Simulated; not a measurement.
Start from BN in the h-BN type structure (space group P6_3/mmc, No. 194; layered, stacked along the Cartesian z axis).

```
BN
1.0
    2.50643     0.00000     0.00000
   -1.25322     2.17063     0.00000
    0.00000     0.00000     6.61383
B N
2 2
Direct
  0.33333   0.66667   0.25000
  0.66667   0.33333   0.75000
  0.33333   0.66667   0.75000
  0.66667   0.33333   0.25000
```

Cartesian axes are those of the cell as printed.

Method: PBE-D3(BJ), PAW, cutoff 420 eV, spin-orbit coupling left out.

Modification: uniaxial strain ε_yy = −1.39 %, all other strain components held at zero; the atoms relax in the strained cell.

Q: Predict the stress tensor and what it implies for the stiffness.

A: Stress of the strained cell less that of the base (GPa, compression positive):
```
   2.98    0.00    0.00
   0.00   12.62    0.00
   0.00    0.00   -0.03
```

Then −Δσ_ii/ε with ε = -0.0139 gives secant stiffness values (nonlinear terms included at this strain): C22 ≈ 908 GPa and C12 ≈ 214 GPa.

As a check, the harmonic strain energy −½ V₀ Δσ:ε is 4.9 meV/atom; the computed energy rise is 4.9 meV/atom.

No phonon test of stability was made.
